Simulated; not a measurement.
Starting geometry of a relaxation of a model of amorphous Si34O77 on silicon (111), as an ab initio quench left it, thermal displacements included (the thermostat lags, so the frame can be far hotter than the set 300 K). It is a model cell: composition and starting density were chosen by hand.

```xyz
183
Lattice="11.6036 0.0000 0.0000 0.0000 13.3987 0.0000 0.0000 0.0000 19.7864" Properties=species:S:1:pos:R:3 pbc="T T T"
Si     1.1364     1.3514     0.1192
Si    11.5162     4.5980     0.4169
Si     2.0564     7.9534     0.1795
Si     0.2097    11.3935     0.0774
Si     5.4536     1.0485     0.2861
Si     3.5511     4.4780     0.2224
Si     5.7933     7.8356     0.4430
Si     3.9552    11.2091     0.0839
Si     9.0417     0.9290     0.0206
Si     7.5444     4.1825     0.0016
Si     9.4029     7.6729     0.2303
Si     7.7985    10.9967     0.5835
Si    10.8607     0.0792     1.0970
Si     1.7152     3.2800     1.1519
Si     0.0938     6.8523     1.1589
Si     2.0354    10.1813     0.9712
Si     3.6292    13.1307     1.1549
Si     5.6467     3.2813     0.8510
Si     3.8035     6.6667     1.0861
Si     5.8813    10.0615     1.0035
Si     7.3972    13.2359     1.2030
Si     9.3149     3.2461     0.8456
Si     7.6106     6.4247     1.0816
Si     9.6844     9.8234     1.0307
Si     0.0000     0.0000     3.4580
Si     1.9340     3.3500     3.4580
Si     0.0000     6.6990     3.4580
Si     1.9340    10.0490     3.4580
Si     3.8680     0.0000     3.4580
Si     5.8020     3.3500     3.4580
Si     3.8680     6.6990     3.4580
Si     5.8020    10.0490     3.4580
Si     7.7360     0.0000     3.4580
Si     9.6700     3.3500     3.4580
Si     7.7360     6.6990     3.4580
Si     9.6700    10.0490     3.4580
Si     0.0000     2.2330     4.2480
Si     1.9340     5.5830     4.2480
Si     0.0000     8.9320     4.2480
Si     1.9340    12.2820     4.2480
Si     3.8680     2.2330     4.2480
Si     5.8020     5.5830     4.2480
Si     3.8680     8.9320     4.2480
Si     5.8020    12.2820     4.2480
Si     7.7360     2.2330     4.2480
Si     9.6700     5.5830     4.2480
Si     7.7360     8.9320     4.2480
Si     9.6700    12.2820     4.2480
Si    11.2964     2.1645     6.5909
Si     2.1616     5.4872     6.6546
Si    11.0886     9.0952     7.4439
Si     2.0664    12.3144     6.7780
Si     3.7522     2.2838     6.6931
Si     5.8780     5.6701     6.5572
Si     3.7940     8.9101     6.5796
Si     5.8299    11.8912     6.5556
Si     7.4346     2.2949     6.4739
Si     9.7331     5.4290     6.7790
Si     7.7018     8.7277     6.8545
Si     9.3935    12.5527     6.5053
Si     1.8044     1.1729     7.4520
Si     0.0745     4.3871     7.4220
Si     2.1149     7.6924     7.5935
Si    11.3449    11.6232     7.4442
Si     5.5837     1.4105     7.4455
Si     3.9479     4.5234     7.5198
Si     5.5605     7.7676     7.6473
Si     3.7396    11.0141     7.5751
Si     9.2069     1.2994     7.6242
Si     7.7079     4.4565     7.3617
Si     9.5993     7.4487     8.0606
Si     7.7278    10.9801     7.5289
Si    10.8820    11.1988    16.7331
Si     8.6404    11.9893    10.4202
Si     4.4161     8.1572    17.6816
Si     1.3435     2.8614    12.6185
Si     9.1756     6.9884    16.8891
Si     7.2505     4.6998    16.9451
Si    11.4775    12.1804    10.3105
Si     1.4326     7.3442    14.6979
Si     3.4454     9.7324    15.5106
Si     4.0037     7.2301     9.9047
Si     4.3423     4.9649    10.0542
Si    10.4748     6.4136    10.9626
Si     9.1342     1.9680    10.1366
Si     9.0870     0.7990    13.1277
Si     8.1243    10.0624    13.4732
Si     2.8366    11.4256    10.4254
Si     8.2583    12.4134    17.6024
Si     5.3719    12.9267    17.5065
Si    11.3614    11.9611    13.7215
Si     2.0939     6.4218    11.6825
Si     1.1157     1.6607    16.6154
Si     8.1007     7.0126    12.9455
Si     5.5901     3.9268    14.5978
Si     6.9485    12.0714    13.0424
Si     4.3350     5.2550    17.0250
Si    10.7569     3.5896    10.3822
Si     3.1030    12.7141    15.4922
Si     3.9708    11.4300    13.1002
Si     1.1849     4.2467    15.1755
Si     6.6263     3.5869     9.4497
Si     1.9629     0.8868    10.6788
Si    10.8163     2.4030    14.7119
Si     0.6124     6.0423    17.7473
Si    10.3747     8.9112    15.0118
O      9.5876     1.1791    11.5774
O      2.2531     8.5414    15.3982
O      2.9203     5.0466    11.1595
O      8.0060     3.9401    18.1926
O      2.0116     0.3497    16.0364
O      9.4281     2.1288    14.0994
O      2.7319    11.1440    15.9846
O      8.9358     7.4223    18.4524
O      1.1482     1.4104    18.2476
O      5.3864     0.9063    18.3191
O      6.8238    12.5465    16.8357
O      5.3207    12.2635    12.7406
O      5.7509     4.3899    10.6735
O      9.7401     9.9906    13.8271
O      1.7770     3.0603    16.2228
O     11.5200     7.9625    14.3219
O      1.2604     5.8054    15.7828
O     10.1008    11.4092    10.9315
O      7.4920     8.5884    13.1116
O     11.1663    12.6061     8.8399
O      0.3660     3.5069    11.4665
O      0.4991     0.1840    10.9677
O      0.8460     8.5254     8.2716
O      6.8368     3.8020    15.6631
O      7.9641    11.0980    12.0906
O      5.6577     2.5680     8.7078
O      3.7406     6.7276    16.9913
O      3.0711    12.6238    13.8573
O      7.8110    11.0955     9.3052
O      2.5477     2.0190    11.7097
O      1.9020     1.4571     9.1907
O      0.0175     4.1154     8.9654
O      4.2092    10.2435    14.1856
O      3.2922     8.8188    18.6521
O      0.5927    12.7466     4.8629
O      8.7672     0.4523    18.1786
O     10.0276    12.9480    13.6149
O     10.0866     7.1751     9.5883
O     10.8485     6.5128    17.1683
O     11.0799     9.5744    16.2655
O      5.7698     7.8754    18.5137
O     11.5172    11.3369    18.1862
O      3.8299    10.8405     9.2291
O      9.3581    11.7753    16.5576
O      1.8932     3.8308    13.7561
O      3.4565     4.5887    18.2591
O      4.3334     4.4436    15.5941
O      0.0298    11.8251    15.4214
O      7.5421     0.2138    13.0130
O     11.2025     1.5849    16.1139
O      7.3377    11.1665    14.4226
O      7.6197     2.6383    10.4065
O      5.9039     5.3481    17.4890
O      1.2797    12.7999     2.6135
O      1.2003    11.1472    10.3014
O      3.4771    10.8210    11.7884
O      2.1516     0.1270     0.3230
O      0.5446     4.6624    18.4486
O      2.6731     7.1693     8.9667
O      7.8115    11.4080    18.7529
O      4.6045     9.1304    16.3977
O      8.1795     5.8841    16.3524
O      9.1587     8.0611    15.6668
O      4.6837    13.2080    15.9717
O     11.2119     8.7435     5.8417
O      0.3514     1.8366    13.5417
O      3.1130    13.0496    10.5423
O     11.0996     4.0782    14.8469
O      3.2572     7.6755    11.3044
O      4.4463    11.9458    18.4332
O      0.5776     6.6239    11.0328
O      9.5914     7.2153    12.1576
O      5.8020    13.2281     7.6651
O      5.3524     8.0442     9.2358
O      9.8393     4.8642    10.8613
O      1.8169     6.4433    13.3665
O      1.2580     7.3426    18.4273
```

These are PBE, scalar-relativistic without spin-orbit coupling (plane waves to 420 eV, PAW) values and carry that method's errors. Sampling: the zone centre alone; Fermi-Dirac width 0.05 eV; no spin polarisation. The cell may change along c alone.

Bonds are counted up to Si-Si 2.60 Å, Si-O 2.08 Å, O-O 1.58 Å. Two cations that share two anions don't count as bonded, nor two that share one unless they lie closer than Si-Si 2.38 Å.

**Question.** What does the relaxation do?

**Answer.** The energy falls by 104 meV/atom in 26 steps, and the largest force component goes from 5.45 to 0.019 eV/Å. Self-consistency was reached. The volume changes by -0.2 %, to 3069.8 Å³ (the energy change holds a step of up to some meV/atom where a fresh plane-wave basis is taken at the new cell). Stress components of up to 2.9 GPa stay. Mean coordination at one set of cut-offs (Si counts both Si and O neighbours; crystal and film together): Si 3.80 to 3.94, O 2.01 to 2.03. A later run seeded with moments lost them.

**Question.** How do the atoms move (Å, apart from the cell's own change and a common shift)?

**Answer.** 
```
atom      dx     dy     dz
-----  -----  -----  -----
O141   -1.25  -0.25  -0.74
Si95    0.15  -0.68   0.51
O160    0.23   0.60   0.57
O171    0.78   0.15  -0.28
O126    0.49  -0.44  -0.07
Si94    0.02   0.12  -0.61
O159    0.00  -0.35   0.48
Si84    0.09   0.46  -0.29
O163    0.49   0.18   0.16
O181    0.21   0.45  -0.21
O149   -0.49  -0.08  -0.18
Si50   -0.48   0.08  -0.12
O144   -0.04   0.41  -0.29
Si56   -0.19   0.03   0.45
O161    0.03  -0.21   0.43
O130    0.27  -0.17   0.36
O114    0.23   0.42  -0.03
O135    0.14  -0.45   0.08
Si10    0.22   0.18   0.38
Si51    0.22   0.13  -0.40
O145   -0.24  -0.19  -0.35
O153    0.18  -0.32   0.29
Si71    0.03   0.24  -0.39
Si52   -0.31   0.01  -0.34
Si25   -0.11   0.32  -0.30
O178    0.09   0.35  -0.27
O132    0.00  -0.30   0.32
O168   -0.20   0.16   0.35
O176    0.32  -0.29   0.07
Si48   -0.30  -0.18   0.25
O110    0.20   0.19   0.33
Si13    0.34  -0.03  -0.25
Si17    0.36   0.11   0.18
Si60   -0.20  -0.13   0.34
Si54   -0.39  -0.03   0.12
Si44    0.12  -0.15   0.35
Si28   -0.03   0.03  -0.40
Si3    -0.06  -0.10  -0.38
O170   -0.22  -0.14   0.29
Si66   -0.38   0.01   0.05
Si22    0.35  -0.01   0.15
O133    0.32  -0.19  -0.09
Si29    0.28  -0.07   0.24
O119   -0.32  -0.05  -0.18
Si97    0.10  -0.26   0.24
O136   -0.34  -0.11  -0.08
Si105  -0.18  -0.08  -0.30
Si70   -0.31   0.08   0.15
O140   -0.10  -0.30  -0.16
O158    0.15   0.31   0.04
Si83   -0.31   0.11  -0.11
O183   -0.05  -0.19  -0.28
Si78    0.09  -0.03   0.33
Si98    0.07   0.31  -0.05
Si16   -0.02  -0.05  -0.31
O177    0.01   0.31  -0.04
Si40    0.26  -0.10  -0.12
Si39    0.00  -0.01  -0.30
O164   -0.24  -0.08  -0.17
O129    0.05   0.18  -0.23
O166    0.27  -0.12  -0.01
Si68   -0.23   0.01  -0.18
O155    0.10   0.01   0.27
Si8     0.22  -0.01   0.17
Si91    0.21   0.17   0.06
Si67    0.01   0.15  -0.24
O118    0.21  -0.12   0.13
Si15   -0.14  -0.06  -0.23
Si1     0.27  -0.04  -0.01
Si58   -0.26   0.08  -0.01
Si79    0.13  -0.23   0.06
O152   -0.01  -0.23   0.14
O122    0.01  -0.12   0.23
O182    0.11   0.21  -0.12
O127   -0.17   0.14   0.15
Si4    -0.22  -0.15   0.03
Si9     0.17   0.05   0.19
Si20    0.01  -0.14   0.21
Si43   -0.13   0.00  -0.22
Si72   -0.10  -0.09   0.22
Si47   -0.10  -0.17   0.16
Si62   -0.24  -0.05  -0.07
Si103  -0.13  -0.12  -0.18
O137   -0.17  -0.05  -0.17
Si37   -0.22   0.10   0.04
O142    0.04   0.08   0.23
O109   -0.19   0.13  -0.09
Si55   -0.08   0.02  -0.23
O150    0.04   0.22   0.07
Si27   -0.18  -0.05  -0.15
Si24    0.07   0.18   0.14
O179   -0.12   0.14   0.15
O117    0.04   0.18   0.14
O108    0.13  -0.12  -0.15
Si92    0.00   0.21  -0.09
Si36   -0.16  -0.13   0.11
O139    0.01  -0.19  -0.12
O146   -0.12   0.17   0.08
Si42   -0.22  -0.02   0.04
Si5     0.20   0.04   0.10
Si96    0.14   0.04   0.17
Si35   -0.17  -0.11   0.08
O154    0.04   0.21   0.03
Si2     0.05  -0.05  -0.20
Si85    0.08   0.20   0.02
Si33   -0.07   0.03   0.20
O174    0.11  -0.16   0.07
Si87    0.17  -0.06  -0.09
Si23    0.05   0.18   0.08
O115    0.18   0.08   0.00
O157    0.11  -0.17  -0.03
O180   -0.07   0.13  -0.14
O120    0.10  -0.16   0.05
O134    0.13  -0.12   0.08
Si18    0.07   0.07   0.17
Si21    0.09   0.10   0.14
Si57    0.13   0.10   0.10
Si64   -0.05  -0.06  -0.18
O116    0.04  -0.02   0.19
O107   -0.16   0.11  -0.03
O165    0.10   0.10  -0.13
Si31   -0.17  -0.04  -0.09
Si6     0.16  -0.07   0.07
Si75    0.01  -0.17  -0.08
O162    0.17   0.00  -0.08
Si53   -0.15   0.08  -0.08
Si38   -0.17  -0.01  -0.08
Si65    0.02   0.17   0.07
Si11    0.10   0.13   0.07
Si63   -0.05   0.01  -0.16
O173   -0.14  -0.05  -0.08
Si46   -0.15  -0.01   0.07
O151    0.05   0.06  -0.14
Si69    0.11  -0.03   0.11
Si89    0.04   0.11   0.11
Si30   -0.16   0.00  -0.02
O128   -0.10  -0.12  -0.03
Si99   -0.03  -0.13   0.09
Si101   0.05  -0.10  -0.11
Si100   0.15  -0.05   0.04
O124    0.06  -0.05  -0.14
Si26   -0.15  -0.04   0.02
Si34   -0.13   0.05  -0.07
Si82    0.07   0.11  -0.08
Si73    0.01   0.15  -0.02
O125    0.12  -0.01  -0.09
O143    0.12   0.01  -0.09
O138    0.12   0.07   0.03
Si76   -0.12  -0.04  -0.06
O113    0.03  -0.12   0.07
Si77    0.00   0.10   0.10
Si102  -0.09  -0.04   0.10
Si45   -0.11   0.08  -0.01
Si7    -0.05  -0.12  -0.03
Si93    0.12  -0.05   0.04
Si74   -0.06  -0.11  -0.05
Si32   -0.01  -0.06   0.12
O112   -0.04  -0.11   0.05
Si61   -0.08  -0.01  -0.10
Si12    0.01   0.13   0.01
O148   -0.01   0.12   0.03
Si41   -0.12  -0.02   0.02
Si19   -0.10  -0.01  -0.07
Si14    0.06   0.10  -0.03
Si104   0.07  -0.10   0.00
Si90   -0.01  -0.02   0.11
O175    0.01   0.09  -0.06
Si106   0.01  -0.03   0.10
Si86    0.08  -0.02  -0.05
O123    0.07  -0.03  -0.06
Si81    0.03  -0.08  -0.05
O111    0.03   0.03  -0.08
Si80    0.00  -0.07  -0.05
O167    0.06  -0.06   0.01
O121    0.04   0.03  -0.07
Si88   -0.05  -0.06   0.02
O169   -0.07   0.02   0.02
O156    0.07  -0.02   0.01
Si49    0.01  -0.05   0.05
Si59   -0.03   0.02  -0.02
O131    0.02   0.03   0.01
O172    0.02  -0.02   0.02
O147    0.01   0.00   0.00
```
